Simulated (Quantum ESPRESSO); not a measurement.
A working Quantum ESPRESSO input for TaGe₂ (P6_222, 9 atoms in the cell) (DFT, PBEsol, plane waves, PSlibrary PAW (PBE) pseudopotentials):

```fortran
&control
   calculation = 'scf',
   prefix = 'TaGe2',
   outdir = './out',
   pseudo_dir = './',
   tprnfor = .true.,
   tstress = .true.,
/
&system
   ibrav = 0,
   nat = 9,
   ntyp = 2,
   ecutwfc = 50,
   ecutrho = 300,
   occupations = 'smearing',
   smearing = 'marzari-vanderbilt',
   degauss = 0.0073499,
   input_dft = 'pbesol',
/
&electrons
   conv_thr = 1.0d-10,
   mixing_beta = 0.7,
/
ATOMIC_SPECIES
Ta   180.9479  Ta.pbe-spn-kjpaw_psl.1.0.0.UPF
Ge    72.6300  Ge.pbe-n-kjpaw_psl.1.0.0.UPF
ATOMIC_POSITIONS alat
Ta    0.500000000    0.000000000    0.677574303
Ta    0.250000000    0.433012702    1.129290505
Ta   -0.250000000    0.433012702    0.225858101
Ge    0.000000000    0.283683941    0.677574303
Ge    0.754322500    0.141841971    1.129290505
Ge    0.254322500    0.724183433    0.225858101
Ge    0.500000000    0.582341462    0.677574303
Ge   -0.254322500    0.724183433    1.129290505
Ge    0.245677500    0.141841971    0.225858101
K_POINTS automatic
5 5 3  0 0 0
CELL_PARAMETERS angstrom
   4.974819712     0.000000000     0.000000000
  -2.487409856     4.308320250     0.000000000
   0.000000000     0.000000000     6.741620000
```

The run converged in 10 iterations: free energy E − TS -42457.0712 eV; Fermi level (on the code's own zero) 13.71 eV; pressure -1.91 GPa; largest force (vector length) 0.060 eV/Å. Each of these slips is then made, one at a time:

(1)
```diff
-   smearing = 'marzari-vanderbilt',
+   smearing = 'marzari',
```

(2)
```diff
-   input_dft = 'pbesol',
+   input_dft = 'XC-000I-000I-101L-130L-000I-000I',
```

### Question
How does each altered input end?

### Answer

(1) A value that the program does not know. The program stopped before any SCF iteration.
```
Error in routine  set_occupations (1):
smearing marzari unknown
```

(2) A functional that needs a library missing from this build. The program stopped before any SCF iteration.
```
Error in routine matching_shortIDs (1):
libxc needed for this functional, but it is not linked
```

The starting cell comes from a database of computed structures (which also holds hypothetical and non-ambient phases and stackings), without a prior relaxation at this level. Spin polarisation is off.

Left out of this page: 1 run of the series unsound by tests on forces, stress, charge or solver warnings; 4 runs of the series outside the window shown, repeating another row's setting, or not comparable.
